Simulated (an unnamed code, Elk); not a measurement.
An unnamed-code input for a self-consistent single point of MgCdS2 (P4/mmm, 4 atoms in the cell) (DFT, LDA (PW92), plane waves, PAW files made with PBE):

Unnamed-code input:
```yaml
# MgCdS2
crystal:
  lattice:
    - [3.807680, 0.000000, 0.000000]
    - [0.000000, 3.807680, 0.000000]
    - [0.000000, 0.000000, 5.385700]
  atoms:
    - { symbol: Mg, position: [0.500000, 0.500000, 0.500000] }
    - { symbol: Cd, position: [0.000000, 0.000000, 0.000000] }
    - { symbol: S, position: [0.000000, 0.000000, 0.500000] }
    - { symbol: S, position: [0.500000, 0.500000, 0.000000] }
kpoints:
  mp_grid: { grid: [5, 5, 3] }
hamiltonian:
  xc: lda
  pseudopotentials: { paw: { folder: ./paw }, kind: paw }
scf:
  occupations: { method: fixed }
output:
  forces: true
  eigenvalues: true
  stress: true
```

**Question.** Give the Elk input for the same structure, mesh, smearing and functional.

**Answer.** One input that does it (others would too):

```
tasks
  0

tforce
  .true.

rgkmax
  7.5

gmaxvr
  18.0

lmaxapw
  10

lmaxo
  8

nxlo
  2

lorbcnd
  .true.

lradstp
  2

nrmtscf
  2.0

lmaxi
  4

stype
  0

swidth
  0.0001

maxscl
  100

scale
  1.889726125

avec
    3.8076800000    0.0000000000    0.0000000000
    0.0000000000    3.8076800000    0.0000000000
    0.0000000000    0.0000000000    5.3857000000

atoms
  3
  'Mg.in'
  1
  0.5000000000  0.5000000000  0.5000000000    0.0 0.0 0.0
  'Cd.in'
  1
  0.0000000000  0.0000000000  0.0000000000    0.0 0.0 0.0
  'S.in'
  2
  0.0000000000  0.0000000000  0.5000000000    0.0 0.0 0.0
  0.5000000000  0.5000000000  0.0000000000    0.0 0.0 0.0

ngridk
  5 5 3
```

Basis settings and potentials, where a program has them, do not carry over. This input uses DFT, LDA (PW92), all-electron FP-LAPW, Elk's shipped species files, APW+lo basis with extra local orbitals. LDA parametrisations can differ slightly between programs.

The starting cell comes from a database of computed structures (which also holds hypothetical and non-ambient phases and stackings), without a prior relaxation at this level.
